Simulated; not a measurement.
**BeSe: response to strain**

Consider BeSe in the zinc blende structure (space group F-43m, No. 216).

```xyz
2
Lattice="0.0000 2.5810 2.5810 2.5810 0.0000 2.5810 2.5810 2.5810 0.0000" Properties=species:S:1:pos:R:3 pbc="T T T"
Se     1.2905     1.2905     1.2905
Be     0.0000     0.0000     0.0000
```

Cartesian axes are those of the cell as printed.

Strains are applied to the cell and any free atomic positions relax; under biaxial strain the out-of-plane vector relaxes too; under stress the whole cell relaxes.

The values are results of r2SCAN (PAW; 500 eV plane waves; spin-orbit coupling left out), not measurements.

Notes on the quantities. pressure: mean of the normal stresses, compression positive; energy relative to the base: free energy F.

| change | pressure | energy relative to the base | gap character |
|---|---|---|---|
| base | 0.00 GPa | 0 meV/atom | indirect, Γ → X |
| biaxial strain −3.08 %, plane normal [001], relaxed out of plane | 3.39 GPa | … | indirect, Γ → X |
| biaxial strain +2.65 %, plane normal [001], relaxed out of plane | -2.34 GPa | +10 meV/atom | indirect, Γ → M |
| biaxial strain −3.91 %, plane normal [111], relaxed out of plane | 5.95 GPa | … | indirect, Γ → F |
| biaxial strain +2.77 %, plane normal [111], relaxed out of plane | -3.18 GPa | +15 meV/atom | indirect, Γ → F |
| biaxial strain +4.20 %, plane normal [111], relaxed out of plane | -4.54 GPa | +33 meV/atom | indirect, Γ → F |
| isotropic strain −0.91 % | 2.30 GPa | +3.3 meV/atom | indirect, Γ → X |
| isotropic strain +0.61 % | -1.40 GPa | … | indirect, Γ → X |
| isotropic strain +5.35 % | -9.21 GPa | … | indirect, Γ → X |
| uniaxial stress, 5 GPa tension along x | – | +12 meV/atom | indirect, Γ → X |

### Question
Some entries are withheld; estimate them.

### Answer

- biaxial strain −3.08 %, plane normal [001], relaxed out of plane, energy relative to the base: +16 meV/atom
- biaxial strain −3.91 %, plane normal [111], relaxed out of plane, energy relative to the base: +35 meV/atom
- isotropic strain +0.61 %, energy relative to the base: +1.4 meV/atom
- isotropic strain +5.35 %, energy relative to the base: +95 meV/atom

Stability under load was not tested beyond the relaxation. Labels are those of the standard path for the cell's own space group.
